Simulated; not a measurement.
Given:

End structure of O on the 1x1 (111) surface of fcc Pt, one in a 2x2 cell, started at the site 'bridge Pt-Pt (span 2.8 Å)':

```xyz
17
Lattice="5.6144 0.0000 0.0000 -2.8072 4.8622 0.0000 0.0000 0.0000 26.0000" Properties=species:S:1:pos:R:3 pbc="T T T"
Pt     0.0000     1.6207     9.5649
Pt    -1.4036     4.0519     9.5649
Pt     2.8072     1.6207     9.5649
Pt     1.4036     4.0519     9.5649
Pt     1.4036     0.8104    11.8668
Pt     0.0000     3.2415    11.8668
Pt     4.2108     0.8104    11.8668
Pt     2.8072     3.2415    11.8668
Pt     0.0014     0.0008    14.1238
Pt    -1.4085     2.4283    14.2393
Pt     2.7983     0.0003    14.1240
Pt     1.3994     2.4233    14.1240
Pt    -0.0595     1.6467    16.5092
Pt    -1.4109     3.9874    16.5092
Pt     2.8517     1.6464    16.5104
Pt     1.3964     4.0477    16.3736
O      1.3959     0.8059    17.6564
```

Model: 17-atom slab, 6.9 Å thick at the start under the adsorbate (thin: gaps and levels are the slab's own), 6x6x1 mesh, Fermi-Dirac 0.1 eV, dipole correction, single point; on the structure that PBE left under its start's symmetry; no spin, no spin-orbit, no U, no dispersion correction. At the end it is bonded to 3 Pt. In PBE it is, or lies within 0.03 eV of, the lowest of the starts that converged; the order may differ at this level.

A negative adsorption energy means that the adsorbate is more stable on the surface than in its reference.

**Question.** What is the computed change of the work function (r2SCAN, at the PBE geometry)?

**Answer.** 0.16 eV

**Question.** What is the computed change of the step from the bottom to the top vacuum level, against the clean slab (r2SCAN, at the PBE geometry)?

**Answer.** 0.18 eV

**Question.** Estimate the adsorption energy against ½ O2(g) at the same level that r2SCAN, at the PBE geometry returns for this input.

**Answer.** -127 kJ/mol

**Question.** What is the computed work function of the top face (r2SCAN, at the PBE geometry)?

**Answer.** 5.91 eV
